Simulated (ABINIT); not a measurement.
Input and output of a self-consistent single point for Sr₂Mg (I4mm, 3 atoms in the cell) (ABINIT)

Level of theory: PBEsol, norm-conserving pseudopotentials (PseudoDojo nc-sr-04 PBEsol standard) (plane waves; ABINIT).

The input file:

```
# Sr2Mg, PseudoDojo nc-sr-04 PBEsol standard
pp_dirpath "./"
pseudos "Sr.upf, Mg.upf"
acell 3*1.0 Angstrom
rprim
        -2.1288010000    2.1288010000    7.2837270000
         2.1288010000   -2.1288010000    7.2837270000
         2.1288010000    2.1288010000   -7.2837270000
natom 3
ntypat 2
znucl 38 12
typat 1 1 2
xred
         0.3614620000    0.3614620000    0.0000000000
         0.6419700000    0.6419700000    0.0000000000
         0.0000000000    0.0000000000    0.0000000000
ecut 42
ixc -116133
occopt 7
tsmear 0.00367493
nband 21
kptopt 1
ngkpt 5 5 5
nshiftk 1
shiftk 0 0 0
nstep 80
tolvrs 1.0e-12
prtwf 0
prtden 0
prtvol 1
enunit 1
```

The program printed (abridged):

```
 Symmetries : space group I4 m m (#107); Bravais tI (body-center tetrag.)

 -outvars: echo values of preprocessed input variables --------
            acell      1.8897261329E+00  1.8897261329E+00  1.8897261329E+00 Bohr
             ecut      4.20000000E+01 Hartree
           enunit           1
              ixc     -116133
         kptrlatt        5    0    0      0    5    0      0    0    5
          kptrlen      4.02285088E+01
            natom           3
            nband          21
            ngfft          90      90      90
             nkpt          18
            nstep          80
             nsym           8
           ntypat           2
           occopt           7
            rprim     -2.1288010000E+00  2.1288010000E+00  7.2837270000E+00
                       2.1288010000E+00 -2.1288010000E+00  7.2837270000E+00
                       2.1288010000E+00  2.1288010000E+00 -7.2837270000E+00
          spgroup         107
           tolvrs      1.00000000E-12
           tsmear      3.67493000E-03 Hartree
            typat      1  1  2
             xred      3.6146200000E-01  3.6146200000E-01  0.0000000000E+00
                       6.4197000000E-01  6.4197000000E-01  0.0000000000E+00
                       0.0000000000E+00  0.0000000000E+00  0.0000000000E+00
            znucl       38.00000   12.00000

== DATASET  1 ==================================================================

 Real(R)+Recip(G) space primitive vectors, cartesian coordinates (Bohr,Bohr^-1):
 R(1)= -4.0228509  4.0228509 13.7642493  G(1)=  0.0000000  0.1242900  0.0363260
 R(2)=  4.0228509 -4.0228509 13.7642493  G(2)=  0.1242900  0.0000000  0.0363260
 R(3)=  4.0228509  4.0228509-13.7642493  G(3)=  0.1242900  0.1242900  0.0000000
 Unit cell volume ucvol=  8.9100551E+02 bohr^3
 Angles (23,13,12)=  1.48658987E+02  1.48658987E+02  4.49135029E+01 degrees

 getcut: wavevector=  0.0000  0.0000  0.0000  ngfft=  90  90  90
         ecut(hartree)=     42.000   => boxcut(ratio)=   2.07211

12 -116133 2 -1 1834                          pspcod,pspxc,lmax,lloc,mmax
     nproj     2     2     2

12 -116133 1 -1 1510                          pspcod,pspxc,lmax,lloc,mmax
     nproj     2     2     0

   1.02332021E+03                                ecore*ucvol(ha*bohr**3)

_setup2: Arith. and geom. avg. npw (full set) are   11583.816   11583.809

--- !BeginCycle
solver: {iscf: 7, nstep: 80, nline: 4, wfoptalg: 0, }
tolerances: {tolvrs: 1.00E-12, }
...

     iter   Etot(hartree)      deltaE(h)  residm     vres2
 ETOT  1  -127.65424134039    -1.277E+02 1.531E-01 2.894E+02
 ETOT  2  -127.70887938936    -5.464E-02 3.244E-03 2.197E+01
 ETOT  3  -127.70938513174    -5.057E-04 5.435E-04 3.895E+00
 ETOT  4  -127.70943617960    -5.105E-05 3.930E-04 9.462E-02
 ETOT  5  -127.70943756235    -1.383E-06 1.820E-04 4.586E-03
 ETOT  6  -127.70943764351    -8.116E-08 6.795E-05 6.818E-05
 ETOT  7  -127.70943764518    -1.665E-09 6.947E-05 5.319E-06
 ETOT  8  -127.70943764530    -1.237E-10 3.351E-05 5.532E-07
 ETOT  9  -127.70943764532    -1.833E-11 3.241E-05 1.029E-08
 ETOT 10  -127.70943764532    -5.514E-12 3.019E-05 3.563E-10
 ETOT 11  -127.70943764531     9.649E-12 2.941E-05 1.296E-11
 ETOT 12  -127.70943764532    -2.018E-12 2.658E-05 4.404E-13

 At SCF step   12       vres2   =  4.40E-13 < tolvrs=  1.00E-12 =>converged.

 Cartesian components of stress tensor (hartree/bohr^3)
  sigma(1 1)=  4.10704255E-05  sigma(3 2)=  0.00000000E+00
  sigma(2 2)=  4.10704255E-05  sigma(3 1)=  0.00000000E+00
  sigma(3 3)=  2.45856544E-05  sigma(2 1)=  0.00000000E+00

 ----iterations are completed or convergence reached----

 reduced coordinates (array xred) for    3 atoms
       0.361462000000      0.361462000000      0.000000000000
       0.641970000000      0.641970000000      0.000000000000
       0.000000000000      0.000000000000      0.000000000000
 cartesian forces (eV/Angstrom) at end:
    1      0.00000000000000     0.00000000000000    -0.08889374371607
    2     -0.00000000000000     0.00000000000000     0.05204603921115
    3     -0.00000000000000    -0.00000000000000     0.03684770450492
 frms,max,avg= 3.6467095E-02 8.8893744E-02   0.000E+00  0.000E+00 -1.741E-06 e/A
 length scales=  1.889726132886  1.889726132886  1.889726132886 bohr
              =  1.000000000000  1.000000000000  1.000000000000 angstroms
 Fermi (or HOMO) energy (eV) =   4.01522   Average Vxc (eV)=  -7.82140
 Eigenvalues (   eV  ) for nkpt=  18  k points:
 kpt#   1, nband= 21, wtk=  0.00800, kpt=  0.0000  0.0000  0.0000 (reduced coord)
 -71.77375  -38.74077  -38.72966  -38.72966  -32.30801  -32.28067  -14.39218  -14.25929
 -14.25929  -14.23005  -14.23005  -14.22899   -0.40629    2.49814    3.08030    5.04749
   5.24956    5.99397    6.42319    6.42319    7.19360
 prteigrs : prtvol=0 or 1, do not print more k-points.

--- !EnergyTerms
comment             : Components of total free energy in Hartree
kinetic             :  5.19808677282053E+01
hartree             :  3.91180991361928E+01
xc                  : -2.42645252492113E+01
Ewald energy        : -6.34390815785475E+01
psp_core            :  1.14850043031237E+00
local_psp           : -1.24415848262865E+02
non_local_psp       : -7.83696508257532E+00
internal            : -1.27708952878489E+02
'-kT*entropy'       : -4.84766827613416E-04
total_energy        : -1.27709437645317E+02
total_energy_eV     : -3.47515053031145E+03
band_energy         : -2.43352622452286E+01
...

-Cartesian components of stress tensor (GPa)         [Pressure= -1.0467E+00 GPa]
- sigma(1 1)=  1.20833343E+00  sigma(3 2)=  0.00000000E+00
- sigma(2 2)=  1.20833343E+00  sigma(3 1)=  0.00000000E+00
- sigma(3 3)=  7.23334803E-01  sigma(2 1)=  0.00000000E+00

 Calculation completed.
```

The run converged in 12 iterations.

The starting cell comes from a database of computed structures (which also holds hypothetical and non-ambient phases and stackings), without a prior relaxation at this level. Its lattice was rescaled by up to half a per cent. One atom was moved a little off its site on purpose.

Cost on one core of a shared machine: roughly 5 min.
